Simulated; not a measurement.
Rb2Te (Fm-3m, No. 225, 3 atoms in the cell; start mp-441) was calculated with G0W0@PBEsol (hard PAW, contour deformation, complete-basis limit).

Run with largest k mesh 6×6×6 (not extrapolated in the mesh).

Cell (relaxed with PBEsol):

Space group Fm-3m (No. 225); a = 8.426 Å, b = 8.426 Å, c = 8.426 Å, α = 90.00°, β = 90.00°, γ = 90.00°

```json
[
 {"atom": "Rb", "site": "8c", "symmetry": "-43m", "x": "0.2500", "y": "0.2500", "z": "0.2500"},
 {"atom": "Te", "site": "4a", "symmetry": "m-3m", "x": "0.0000", "y": "0.0000", "z": "0.0000"}
]
```
(The calculation used a cell of 3 atoms; values per cell refer to that cell.)

Problem. What does this level give for the band gap?

Solution. 
* **band gap**: 3.40 eV

Note: the gap holds a correction of +0.19 eV to the complete basis.

Spin–orbit coupling is not included; with these elements it can move the gap by several tenths of an eV or more.

A start named mp-… is a Materials Project structure, which need not be a measured phase.
